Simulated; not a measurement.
# SrO: response to strain

Base system: SrO in the rock salt structure (space group Fm-3m, No. 225; a = 5.1949 Å). Axes: x, y, z lie along the cube axes.

Strains are applied to the cell and any free atomic positions relax; under biaxial strain the out-of-plane vector relaxes too.

Calculations: Kohn–Sham DFT with the PBE functional, run with PAW and 420 eV plane waves, no spin-orbit coupling.

Candidates:
(a) biaxial strain −3.00 %, plane normal [001], relaxed out of plane
(b) biaxial strain −1.50 %, plane normal [001], relaxed out of plane
(c) biaxial strain +2.50 %, plane normal [001], relaxed out of plane
(d) biaxial strain +2.00 %, plane normal [001], relaxed out of plane
(e) biaxial strain +0.50 %, plane normal [001], relaxed out of plane

Notes on the quantities. energy relative to the base: free energy F.

Order them by energy relative to the base, highest first.

(a) biaxial strain −3.00 %, plane normal [001], relaxed out of plane (+20 meV/atom), (c) biaxial strain +2.50 %, plane normal [001], relaxed out of plane (+11 meV/atom), (d) biaxial strain +2.00 %, plane normal [001], relaxed out of plane (+7.2 meV/atom), (b) biaxial strain −1.50 %, plane normal [001], relaxed out of plane (+4.7 meV/atom), (e) biaxial strain +0.50 %, plane normal [001], relaxed out of plane (+0.5 meV/atom)

Stability against distortions was not tested.
